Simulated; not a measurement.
BeS (I-4m2), PBEsol with spin-orbit coupling, rigid bands: Condition of this run: uniaxial stress zz = -2 GPa (compression positive) (the target of the relaxation). band gap 2.80 eV, N_c = 1.36e19 cm⁻³ and N_v = 2.29e19 cm⁻³ at 300 K, conductivity masses along x (a = (0.00, 2.41, 2.46) Å; b = (2.41, 0.00, 2.46) Å; c = (2.41, 2.41, 0.00) Å) of 0.427 mₑ (electrons) and 0.685 mₑ (holes). Take k_BT = 0.02585 eV.

Find the intrinsic carrier density and the intrinsic Fermi level.

n_i = √(N_c N_v) exp(−E_g/2k_BT) = 1.76e19 × exp(−54.15) = 5.3e-5 cm⁻³. The level lies (k_BT/2) ln(N_v/N_c) = 7 meV from mid-gap (positive towards the conduction band). Each 0.1 eV added to the gap lowers n_i by a factor of 6.9.

What thermal injection velocity √(2k_BT/πm) limits a ballistic channel along the direction named?

8.23e6 cm/s for electrons and 6.50e6 cm/s for holes, a ratio of √(m_h/m_e) = 1.27, for dilute carriers.

A film of it is 8 nm thick, with its normal along the direction named. Estimate the confinement energies in an infinite well.

ħ²π²/(2m t²) = 0.376 eV·nm²/(m/mₑ × t²) gives 13.8 meV for electrons and 8.58 meV for holes, so the gap would widen to about 2.82 eV. Finite barriers and nonparabolic bands lower this, and with several valleys or bands the heaviest mass along the normal sets the lowest level, not this average.

Rigid, parabolic bands with the computed gap; masses take one relaxation time for all states.
